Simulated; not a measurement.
Consider a 24-atom cell of (Zr,Sn)O2 started in the monoclinic (baddeleyite) structure, site fractions Zr 0.500, Sn 0.500, short-range order +0.71 among the nearest mixed sites of the first mixed sublattice (0 is random, a negative value favours unlike neighbours), space group P2_1/c at the end, an ordered arrangement that its symmetry holds, its cell sheared by up to 10° against the end member's. Its start:

```yaml
crystal:
  lattice:
    - [10.46495, 0.00000, -1.25446]
    - [0.00000, 5.04827, 0.00000]
    - [0.26234, 0.00000, 5.62271]
  atoms:
    - { symbol: Zr, position: [0.13380, 0.47699, 0.71438] }
    - { symbol: Sn, position: [0.62763, 0.48683, 0.66262] }
    - { symbol: Zr, position: [0.36620, 0.52300, 0.28562] }
    - { symbol: Sn, position: [0.87237, 0.51317, 0.33738] }
    - { symbol: Zr, position: [0.36620, 0.97700, 0.78562] }
    - { symbol: Sn, position: [0.87237, 0.98683, 0.83738] }
    - { symbol: Zr, position: [0.13380, 0.02301, 0.21438] }
    - { symbol: Sn, position: [0.62763, 0.01317, 0.16262] }
    - { symbol: O, position: [0.03682, 0.20252, 0.89653] }
    - { symbol: O, position: [0.53420, 0.21458, 0.86670] }
    - { symbol: O, position: [0.46318, 0.79748, 0.10347] }
    - { symbol: O, position: [0.96580, 0.78542, 0.13330] }
    - { symbol: O, position: [0.46318, 0.70252, 0.60347] }
    - { symbol: O, position: [0.96580, 0.71458, 0.63330] }
    - { symbol: O, position: [0.03682, 0.29748, 0.39653] }
    - { symbol: O, position: [0.53420, 0.28542, 0.36670] }
    - { symbol: O, position: [0.22265, 0.75303, 0.94880] }
    - { symbol: O, position: [0.71193, 0.76563, 0.90174] }
    - { symbol: O, position: [0.27735, 0.24697, 0.05120] }
    - { symbol: O, position: [0.78807, 0.23437, 0.09826] }
    - { symbol: O, position: [0.27735, 0.25303, 0.55120] }
    - { symbol: O, position: [0.78807, 0.26563, 0.59826] }
    - { symbol: O, position: [0.22265, 0.74697, 0.44880] }
    - { symbol: O, position: [0.71193, 0.73437, 0.40174] }
```

Levels used, each named beside its values: PBE (plane waves to 420 eV, PAW); HSE06 (plane waves to 420 eV, PAW). Geometries and values that name no level are of the first. Spin–orbit coupling is left out. Its k-point mesh 2×4×4, Fermi–Dirac width 0.01 eV. HSE06 ran on meshes of its own (2×3×3); its edges and gaps are taken over the mesh and over extra points off it, mostly where PBE has its edges.

Q: Predict the alloy's volume, bond lengths and gap.

A: 
* **volume per atom**: 12.51 Å³
* **O–Zr bonds (within 1.22 times the sum of covalent radii)**: 2.126 Å on average, from 2.038 to 2.230 (24)
* **O–Sn bonds (within 1.22 times the sum of covalent radii)**: 2.099 Å on average, from 2.068 to 2.151 (24)
* **check of the structure type**: not passed: over a tenth of the atoms count other neighbours than the ideal type within 1.2 times their shortest bond (scaled by covalent radii), so no mixing enthalpy is given
* **PBE gap over the mesh and listed points off it**: 2.41 eV
* **HSE06 gap (2×3×3 mesh)**: 3.98 eV
